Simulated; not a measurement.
Start of a relaxation of Ga(P,As,Sb) alloy cell Ga8As2P3Sb3 (zinc blende start), prepared with a machine-learned potential:

```yaml
crystal:
  lattice:
    - [-5.80974, 5.80914, 5.80847]
    - [5.81372, -5.80906, 5.81238]
    - [5.81149, 5.81082, -5.80840]
  atoms:
    - { symbol: Ga, position: [0.01559, 0.26609, 0.75302] }
    - { symbol: Ga, position: [0.02120, 0.51352, 0.50163] }
    - { symbol: Ga, position: [0.99602, 0.75070, 0.26370] }
    - { symbol: Ga, position: [0.26022, 0.98754, 0.73742] }
    - { symbol: Ga, position: [0.00015, 0.98600, 0.00096] }
    - { symbol: Ga, position: [0.23905, 0.22200, 0.49950] }
    - { symbol: Ga, position: [0.24484, 0.51860, 0.25595] }
    - { symbol: Ga, position: [0.48155, 0.75196, 0.72703] }
    - { symbol: Ga, position: [0.26217, 0.75894, 0.99432] }
    - { symbol: Ga, position: [0.47650, 0.98182, 0.47650] }
    - { symbol: Ga, position: [0.50130, 0.22424, 0.23990] }
    - { symbol: Ga, position: [0.76530, 0.51455, 0.76506] }
    - { symbol: Ga, position: [0.51276, 0.51256, 0.02341] }
    - { symbol: Ga, position: [0.72424, 0.74918, 0.47968] }
    - { symbol: Ga, position: [0.73676, 0.98566, 0.25828] }
    - { symbol: Ga, position: [0.76786, 0.27678, 0.02774] }
    - { symbol: As, position: [0.25749, 0.51557, 0.00823] }
    - { symbol: P, position: [0.25143, 0.75101, 0.74545] }
    - { symbol: P, position: [0.24278, 0.98364, 0.49270] }
    - { symbol: As, position: [0.50074, 0.24818, 0.99855] }
    - { symbol: Sb, position: [0.25611, 0.25810, 0.25667] }
    - { symbol: Sb, position: [0.49460, 0.50148, 0.75214] }
    - { symbol: P, position: [0.48598, 0.75214, 0.48749] }
    - { symbol: Sb, position: [0.74347, 0.99907, 0.00332] }
    - { symbol: P, position: [0.49328, 0.98589, 0.24331] }
    - { symbol: Sb, position: [0.74239, 0.23962, 0.74506] }
    - { symbol: Sb, position: [0.75358, 0.50200, 0.49522] }
    - { symbol: As, position: [0.01525, 0.75086, 0.01703] }
    - { symbol: P, position: [0.75006, 0.75152, 0.25341] }
    - { symbol: Sb, position: [0.00165, 0.99556, 0.74168] }
    - { symbol: As, position: [0.99718, 0.24808, 0.49403] }
    - { symbol: P, position: [0.00852, 0.51712, 0.26163] }
```

Computed with PBE (plane waves to 420 eV, PAW). Spin–orbit coupling is left out. Its k-point mesh 3×3×3, Fermi–Dirac width 0.01 eV.

Held fixed: nothing of the cell; free forces relaxed under 0.03 eV/Å.

### Question
What does it relax into, and how much energy is released?

### Answer
The energy falls by 0.109 eV, and the end has space group P1.

```yaml
crystal:
  lattice:
    - [-5.82262, 5.82308, 5.82075]
    - [5.82839, -5.82463, 5.82806]
    - [5.82516, 5.82717, -5.82229]
  atoms:
    - { symbol: Ga, position: [0.01647, 0.26641, 0.75412] }
    - { symbol: Ga, position: [0.02054, 0.50994, 0.50133] }
    - { symbol: Ga, position: [0.99881, 0.75103, 0.26110] }
    - { symbol: Ga, position: [0.26209, 0.99116, 0.74064] }
    - { symbol: Ga, position: [0.99773, 0.98573, 0.99823] }
    - { symbol: Ga, position: [0.23859, 0.22568, 0.50019] }
    - { symbol: Ga, position: [0.24471, 0.51567, 0.25180] }
    - { symbol: Ga, position: [0.48163, 0.75106, 0.72806] }
    - { symbol: Ga, position: [0.26023, 0.75597, 0.99719] }
    - { symbol: Ga, position: [0.47883, 0.98422, 0.47926] }
    - { symbol: Ga, position: [0.50098, 0.22691, 0.23915] }
    - { symbol: Ga, position: [0.76318, 0.51521, 0.76289] }
    - { symbol: Ga, position: [0.50786, 0.50913, 0.02203] }
    - { symbol: Ga, position: [0.72638, 0.74881, 0.48052] }
    - { symbol: Ga, position: [0.74060, 0.98987, 0.26063] }
    - { symbol: Ga, position: [0.76346, 0.27350, 0.02436] }
    - { symbol: As, position: [0.25687, 0.51141, 0.00702] }
    - { symbol: P, position: [0.25224, 0.75135, 0.74692] }
    - { symbol: P, position: [0.24534, 0.98769, 0.49495] }
    - { symbol: As, position: [0.50174, 0.24896, 0.00044] }
    - { symbol: Sb, position: [0.25179, 0.25140, 0.25238] }
    - { symbol: Sb, position: [0.49477, 0.50124, 0.75297] }
    - { symbol: P, position: [0.48681, 0.75097, 0.48791] }
    - { symbol: Sb, position: [0.74340, 0.99892, 0.00263] }
    - { symbol: P, position: [0.49548, 0.98897, 0.24586] }
    - { symbol: Sb, position: [0.74737, 0.24727, 0.74867] }
    - { symbol: Sb, position: [0.75325, 0.50093, 0.49462] }
    - { symbol: As, position: [0.01167, 0.75109, 0.01226] }
    - { symbol: P, position: [0.74994, 0.75107, 0.25349] }
    - { symbol: Sb, position: [0.00145, 0.99664, 0.74225] }
    - { symbol: As, position: [0.99906, 0.24885, 0.49728] }
    - { symbol: P, position: [0.00675, 0.51295, 0.25884] }
```
